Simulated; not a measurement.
Cell and atoms of molten Si₂₄O₄₈H₂: The frame is taken from the liquid, at a set temperature of 3200 K (mean kinetic temperature of the stretch 3065 K), run with the CHGNet potential and a short-range wall. O atoms were pushed apart under 1.9 Å during the dynamics, to hinder bonds among them. The volume is set by the preparation, not predicted. It is a model cell: composition and starting density were chosen by hand, and all elements were melted together. Formal charges leave 2 electrons over. The stretch lasted under a few ps.

```xyz
74
Lattice="10.5917 0.0000 0.0000 0.0000 10.5917 0.0000 0.0000 0.0000 10.5917" Properties=species:S:1:pos:R:3 pbc="T T T"
Si     2.9496     8.9376    10.0733
Si     6.6202     5.0773     9.8374
Si     7.6370     6.9082     8.6533
Si     7.8326     9.7329     6.7162
Si     8.4461     2.5795    10.4286
Si     3.7082     9.2911     2.9062
Si     1.5040     1.3509     7.5825
Si     8.7984     0.9533     3.4392
Si     3.4738     1.2860     9.5659
Si     3.9496     7.2332     4.3162
Si     2.1422     8.3269     6.5709
Si     4.6754     3.9178     4.2511
Si     2.0307     3.3373     5.6294
Si     2.8273     0.5083     5.1262
Si     4.1671     4.0571     0.7715
Si     7.1375     3.4534     6.4390
Si     9.8272     4.9754     4.7626
Si     5.9284     1.0987     6.0817
Si     4.9492     9.7400     0.5970
Si     9.1983     2.9831     2.6824
Si     9.5630     7.3399     6.4612
Si     7.9071    10.3450     1.1459
Si     9.6190     0.5012     8.8868
Si     2.7509     6.9673     1.8146
O      2.2297     7.2856     3.5865
O      2.3965    10.1520     3.7101
O      2.2213     7.8308     0.5384
O      8.9951     6.5653     7.8214
O      4.9315     0.5768    10.0162
O      9.3621     4.2662     3.3840
O      3.4736     4.1546     5.3147
O      4.7367     8.4436    10.1157
O      6.4147     5.7130     8.1712
O      7.3520     3.7051    10.5688
O      8.4290     8.4560     5.9035
O      0.8216     0.7387     8.7914
O      7.4469     8.4056     8.8910
O      5.0993     5.1656    10.5391
O      7.9759     1.1131     0.6144
O      9.4283     6.5258     5.1129
O      0.5337     8.0604     6.7759
O      7.6928     0.8225     5.1941
O      2.9340     1.5956     8.0133
O      6.1685     9.8582     6.8418
O      0.8196     4.6342     5.2168
O      6.1055     2.2362     7.0676
O     10.2667     1.5566     3.2328
O      7.7686     2.1125     3.0892
O      2.4057     0.0171    10.2407
O      4.4664     0.5360     5.8225
O      3.6072    10.5034     1.6928
O      4.8411     8.8452     3.9637
O      9.1524     9.9078    10.1603
O      4.3138     3.5985     2.6506
O      8.3786    10.2493     2.5879
O      8.6771     3.5205     5.8051
O      7.5304     6.2929    10.1655
O      4.8340     5.9333     3.8310
O      5.7078     1.8179     4.5052
O      2.1092     2.0164     4.7738
O      3.5252     2.6595     0.1937
O      9.4279     3.0879     1.0746
O      9.1937     2.1648     9.0192
O      1.0946     2.5841     6.7414
O      6.3264     9.7984     1.2748
O      3.1241     5.5856     1.0607
O      4.0514     7.9111     2.0514
O      6.3944     4.0660     5.2291
O      3.1655     7.4968     5.8501
O      2.6369     8.5827     8.0957
O      2.1617     0.0309     6.5978
O      8.9458     0.0935     7.3738
H      6.7301     9.1008     8.7778
H      6.0302     2.0504     3.3817
```

Computed with PBE, scalar-relativistic without spin-orbit coupling (plane waves to 420 eV, PAW). Sampling: the zone centre alone; Fermi-Dirac width 0.1 eV; no spin polarisation.

Problem. What static pressure (without the ions' kinetic part) does the frame have on this sampling and cutoff?

Solution. -2.14 GPa

Problem. Which atoms bear the largest forces, and how large is the r.m.s. force component?

Solution. O39 (9.66 eV/Å along [-0.09, 0.93, -0.37]), O43 (9.01 eV/Å along [0.78, 0.28, 0.56]), Si18 (8.98 eV/Å along [0.12, -0.68, -0.72]), Si8 (7.57 eV/Å along [-0.38, -0.51, 0.77]), O36 (7.52 eV/Å along [-0.94, -0.22, 0.25]), Si11 (7.33 eV/Å along [-0.38, 0.44, 0.81]), Si22 (7.22 eV/Å along [-0.14, -0.80, -0.59]), O30 (7.09 eV/Å along [0.18, 0.92, 0.34]). The r.m.s. component is 2.56 eV/Å.
